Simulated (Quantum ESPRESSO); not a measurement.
# Worked example: self-consistent single point of Zr (P6_3/mmc, 2 atoms in the cell) in Quantum ESPRESSO

Method: revPBE, SSSP 1.1.2 precision (PBE) pseudopotentials (plane waves; Quantum ESPRESSO).

Input as run:

```fortran
&control
   calculation = 'scf',
   prefix = 'Zr',
   outdir = './tmp/',
   pseudo_dir = './',
   tprnfor = .true.,
   tstress = .true.,
/
&system
   ibrav = 0,
   nat = 2,
   ntyp = 1,
   ecutwfc = 50,
   ecutrho = 400,
   occupations = 'smearing',
   smearing = 'marzari-vanderbilt',
   degauss = 0.0073499,
   input_dft = 'revpbe',
/
&electrons
   conv_thr = 1.0d-9,
   mixing_beta = 0.5,
/
ATOMIC_SPECIES
Zr    91.2240  Zr_pbe_v1.uspp.F.UPF
CELL_PARAMETERS angstrom
   3.2674110401     0.0000000000     0.0000000000
  -1.6337055200     2.8296609653     0.0000000000
   0.0000000000     0.0000000000     5.2172180000
ATOMIC_POSITIONS angstrom
Zr    0.0000000000    1.8864406435    1.3043045000
Zr    1.6337055200    0.9432203218    3.9129135000
K_POINTS automatic
9 9 5  0 0 0
```

Log, with long lists cut:

```
     Message from routine setup:
     using ibrav=0 with symmetry is DISCOURAGED, use correct ibrav instead
     G-vector sticks info
     --------------------
     sticks:   dense  smooth     PW     G-vecs:    dense   smooth      PW
     Sum        1045     517    163                43995    15501    2623

     bravais-lattice index     =            0
     lattice parameter (alat)  =       6.1745  a.u.
     unit-cell volume          =     325.5171 (a.u.)^3
     number of atoms/cell      =            2
     number of atomic types    =            1
     number of electrons       =        24.00
     number of Kohn-Sham states=           16
     kinetic-energy cutoff     =      50.0000  Ry
     charge density cutoff     =     400.0000  Ry
     scf convergence threshold =      1.0E-09
     mixing beta               =       0.5000
     number of iterations used =            8  plain     mixing
     Exchange-correlation= REVPBE
                           (   1   4   4   4   0   0   0)

     crystal axes: (cart. coord. in units of alat)
               a(1) = (   1.000000   0.000000   0.000000 )
               a(2) = (  -0.500000   0.866025   0.000000 )
               a(3) = (   0.000000   0.000000   1.596744 )

     reciprocal axes: (cart. coord. in units 2 pi/alat)
               b(1) = (  1.000000  0.577350 -0.000000 )
               b(2) = (  0.000000  1.154701  0.000000 )
               b(3) = (  0.000000 -0.000000  0.626275 )

     ./Zr_pbe_v1.uspp.F.UPF
     Pseudo is Ultrasoft + core correction, Zval = 12.0
     Using radial grid of  887 points,  6 beta functions with:
     Q(r) pseudized with  6 coefficients,  rinner =    1.200   1.200   1.200
                                                       1.200   1.200

     atomic species   valence    mass     pseudopotential
     Zr               12.00    91.22400     Zr( 1.00)

     24 Sym. Ops., with inversion, found (12 have fractional translation)

   Cartesian axes

     site n.     atom                  positions (alat units)
         1        Zr     tau(   1) = (   0.0000000   0.5773503   0.3991859  )
         2        Zr     tau(   2) = (   0.5000000   0.2886751   1.1975578  )

     number of k points=    36  Marzari-Vanderbilt smearing, width (Ry)=  0.0073
                       cart. coord. in units 2pi/alat
        k(    1) = (   0.0000000   0.0000000   0.0000000), wk =   0.0049383
        k(    2) = (   0.0000000   0.0000000   0.1252549), wk =   0.0098765
        k(    3) = (   0.0000000   0.0000000   0.2505098), wk =   0.0098765
   [... 33 lines left out ...]

     Dense  grid:    43995 G-vectors     FFT dimensions: (  40,  40,  64)

     Smooth grid:    15501 G-vectors     FFT dimensions: (  27,  27,  48)

     Initial potential from superposition of free atoms

     starting charge      23.9957, renormalised to      24.0000

     negative rho (up, down):  1.223E-01 0.000E+00

     Self-consistent Calculation

     iteration #  1     ecut=    50.00 Ry     beta= 0.50
     Davidson diagonalization with overlap
     ethr =  1.00E-02,  avg # of iterations =  2.0

     Threshold (ethr) on eigenvalues was too large:
     Diagonalizing with lowered threshold

     Davidson diagonalization with overlap
     ethr =  1.28E-04,  avg # of iterations =  2.0

     negative rho (up, down):  1.234E-01 0.000E+00

     total energy              =    -198.35166696 Ry
     estimated scf accuracy    <       0.03644503 Ry

     iteration #  2     ecut=    50.00 Ry     beta= 0.50
     Davidson diagonalization with overlap
     ethr =  1.52E-04,  avg # of iterations =  2.0

     negative rho (up, down):  1.249E-01 0.000E+00

     total energy              =    -198.35444919 Ry
     estimated scf accuracy    <       0.00337854 Ry

     iteration #  3     ecut=    50.00 Ry     beta= 0.50
     Davidson diagonalization with overlap
     ethr =  1.41E-05,  avg # of iterations =  2.0

     negative rho (up, down):  1.256E-01 0.000E+00

     total energy              =    -198.35485224 Ry
     estimated scf accuracy    <       0.00024064 Ry

   [... 3 blocks of this kind left out ...]

     iteration #  7     ecut=    50.00 Ry     beta= 0.50
     Davidson diagonalization with overlap
     ethr =  1.94E-10,  avg # of iterations =  3.9

     negative rho (up, down):  1.254E-01 0.000E+00

     total energy              =    -198.35488416 Ry
     estimated scf accuracy    <          3.8E-09 Ry

     iteration #  8     ecut=    50.00 Ry     beta= 0.50
     Davidson diagonalization with overlap
     ethr =  1.56E-11,  avg # of iterations =  2.4

     negative rho (up, down):  1.254E-01 0.000E+00

     End of self-consistent calculation

          k = 0.0000 0.0000 0.0000 (  1913 PWs)   bands (ev):

   -35.3322 -35.2013 -13.7810 -13.0077 -13.0077 -12.8959 -12.8834 -12.8834
     8.0593  10.7137  14.5119  14.5119  14.6242  14.6394  15.1646  15.1646

          k = 0.0000 0.0000 0.1253 (  1924 PWs)   bands (ev):

   -35.3199 -35.2140 -13.7011 -12.9959 -12.9959 -12.9855 -12.8954 -12.8954
     8.3741  10.6495  14.1423  14.3844  14.3844  14.3857  14.9482  14.9482

   [... 34 blocks of this kind left out ...]

     the Fermi energy is    13.6802 ev

!    total energy              =    -198.35488416 Ry
     estimated scf accuracy    <          1.1E-10 Ry
     smearing contrib. (-TS)   =      -0.00023184 Ry
     internal energy E=F+TS    =    -198.35465232 Ry

     The total energy is F=E-TS. E is the sum of the following terms:
     one-electron contribution =     -38.41923024 Ry
     hartree contribution      =      27.94209540 Ry
     xc contribution           =     -35.54265304 Ry
     ewald contribution        =    -152.33486444 Ry

     convergence has been achieved in   8 iterations

     negative rho (up, down):  1.254E-01 0.000E+00

     Forces acting on atoms (cartesian axes, Ry/au):

     atom    1 type  1   force =     0.00000000    0.00000000    0.00000000
     atom    2 type  1   force =    -0.00000000   -0.00000000    0.00000000

     Total force =     0.000000     Total SCF correction =     0.000000

     negative rho (up, down):  1.254E-01 0.000E+00
          total   stress  (Ry/bohr**3)                   (kbar)     P=      -11.91
  -0.00009013   0.00000000   0.00000000          -13.26        0.00        0.00
   0.00000000  -0.00009013   0.00000000            0.00      -13.26        0.00
   0.00000000   0.00000000  -0.00006266            0.00        0.00       -9.22

   JOB DONE.
```

The run converged in 8 iterations.

The starting cell comes from a database of computed structures (which also holds hypothetical and non-ambient phases and stackings), without a prior relaxation at this level. Its lattice was rescaled by a random factor within 2.5 % of one.
